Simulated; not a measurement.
Start of a relaxation of TiC(111), Ti-ended-slab (7 atoms):

```xyz
7
Lattice="3.0480 0.0000 0.0000 -1.5240 2.6396 0.0000 0.0000 0.0000 25.4650" Properties=species:S:1:pos:R:3 pbc="T T T"
Ti     0.0000     1.7598     8.9999
C      1.5240     0.8799    10.2441
Ti     0.0000     0.0000    11.4883
C      0.0000     1.7598    12.7325
Ti     1.5240     0.8799    13.9767
C      0.0000     0.0000    15.2209
Ti     0.0000     1.7598    16.4651
```

All values below come from PBE+D3(BJ) (plane waves to 420 eV, PAW). Spin–orbit coupling is left out; the runs are not spin-polarised. Its k-point mesh 18×18×1, Fermi–Dirac width 0.05 eV.

Held fixed: cell quantities c, alpha, beta; free forces relaxed under 0.01 eV/Å.

**Question.** What does it relax into, and how much energy is released?

**Answer.** The energy falls by 0.538 eV, and the end has space group P-3m1, which the start had and the run cannot lower.

```xyz
7
Lattice="3.0627 0.0000 0.0000 -1.5314 2.6524 0.0000 0.0000 0.0000 25.4650" Properties=species:S:1:pos:R:3 pbc="T T T"
Ti     0.0000     1.7683     9.1770
C      1.5314     0.8841    10.1832
Ti     0.0000     0.0000    11.5522
C      0.0000     1.7683    12.7325
Ti     1.5314     0.8841    13.9128
C      0.0000     0.0000    15.2818
Ti     0.0000     1.7683    16.2880
```
